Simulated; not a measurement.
Input and output of a self-consistent single point for TlCuO2 (P6_3/mmc, 8 atoms in the cell) (unnamed code).

Method of the run: PBEsol+U, PAW files made with PBE (plane waves; the unnamed code).

```
CELL_PARAMETERS angstrom
      3.53703     0.00000     0.00000
     -1.76852     3.06316     0.00000
      0.00000     0.00000    11.77167
ATOMIC_POSITIONS crystal
  Tl 0.00000 0.00000 0.50000
  Tl 0.00000 0.00000 0.00000
  Cu 0.33333 0.66667 0.25000
  Cu 0.66667 0.33333 0.75000
  O  0.33333 0.66667 0.40433
  O  0.66667 0.33333 0.59567
  O  0.66667 0.33333 0.90433
  O  0.33333 0.66667 0.09567
```

Reference input (self-consistent single point, DFT, PBEsol, plane waves, PAW files made with PBE): kpoints.mp_grid.grid = 9 9 3; hamiltonian.xc = pbesol; hamiltonian.pseudopotentials = {kind: paw} (the program's default PAW files); scf.occupations.method = gaussian; scf.occupations.width = 0.05 eV. This run's input differs from it in these lines:

Unnamed-code input:
```diff
@@ -20,2 +20,6 @@
   pseudopotentials: { paw: { folder: ./paw }, kind: paw }
+  hubbard:
+    sites:
+      - { species: Cu, l: d, u_eff: 2.0 }
+    projectors: ortho-atomic
 scf:
```

Output (repeated stretches shortened):

```
SCF iter   1: F=—  HF=-38010.661759 eV  |F-HF|=—  |Δ(HF+E_count)|=         —  Δρ=6.80e-2  dr2=3.75e0  ethr=3.10e-3  ⟨swp⟩=6.4  Hψ=4436  notcnv=0  defer=1
all-band conjugate gradients solve this SCF's bands
preconditioner: auto → LDOS
SCF iter   2: F=—  HF=-38010.180276 eV  |F-HF|=—  |Δ(HF+E_count)|=   4.81e-1  Δρ=4.39e-2  dr2=1.85e0  ethr=3.10e-3  ⟨swp⟩=3.0  Hψ=2517  notcnv=0  defer=91
   [... lines left out ...]
SCF iter  10: F=—  HF=-38009.936846 eV  |F-HF|=—  |Δ(HF+E_count)|=   2.84e-6  Δρ=1.88e-5  dr2=2.58e-7  ethr=4.89e-9  ⟨swp⟩=2.3  Hψ=1873  notcnv=0  defer=91
SCF iter  11: F=-38009.936846 eV  HF=-38009.936846 eV  |F-HF|=2.36e-9  |Δ(HF+E_count)|=   9.94e-8  Δρ=4.11e-6  dr2=9.62e-9  ethr=1.14e-10  ⟨swp⟩=10.4  Hψ=5005  notcnv=0
the last iteration of the SCF fills more bands at one k-point than at another …
SCF 1 converged in 11 iterations: F = -38009.936846 eV  dr2 = 9.62e-9
Free energy (F): -38009.936846 eV
Internal energy: -38009.933093 eV  (E = F + TS)
E sigma→0 (E₀):  -38009.934969 eV
Entropy (-TS):   -0.003753 eV (-0.469 meV/atom)
Fermi energy:    7.421214 eV
--- Forces (eV/Å), atoms counted from 1 ---
  atom   1  Tl     0.00000000     0.00000000     0.00000000
  atom   2  Tl     0.00000000    -0.00000000     0.00000000
  atom   3  Cu     0.00000000     0.00000000     0.00000000
  atom   4  Cu     0.00000000    -0.00000000    -0.00000000
  atom   5  O      0.00000000     0.00000000     0.16001006
  atom   6  O     -0.00000000    -0.00000000    -0.16001006
  atom   7  O     -0.00000000    -0.00000000     0.16001006
  atom   8  O     -0.00000000     0.00000000    -0.16001006
--- Stress (GPa, compression-positive) ---
       -4.268087       0.000000      -0.000000
        0.000000      -4.268087      -0.000000
       -0.000000      -0.000000      -4.334930
  P = ⅓ Tr σ = -4.2904 GPa (-42.904 kbar)
  The stress holds the Pulay correction. Without it, at fixed plane waves, as pw.x and ABINIT print it: P = -4.5591 GPa
Occupation matrices written to occupation_matrices
```

The run converged in 11 iterations. Against the reference run the pressure stays near -4.29 GPa while the zz stress (positive for compression) goes from -6.04 to -4.33 GPa and the forces on the O atoms reverse direction (z component on atom 5: from -0.149 to 0.160 eV/Å).

The starting cell comes from a database of computed structures (which also holds hypothetical and non-ambient phases and stackings), without a prior relaxation at this level. Spin-orbit coupling is off. Spin polarisation is off, so a magnetic state, if there is one, cannot be reached. The U value is a test value, put here on Cu that is nominally Cu(I) with a full d shell. With a pressure of about -4 GPa the cell is away from its equilibrium volume at this level. The unnamed code's pressure includes its estimate of the finite-basis (Pulay) stress. The run gives no clean gap (levels at the Fermi energy touch, overlap or are partly filled at this smearing), which alone does not show that the compound is a metal.
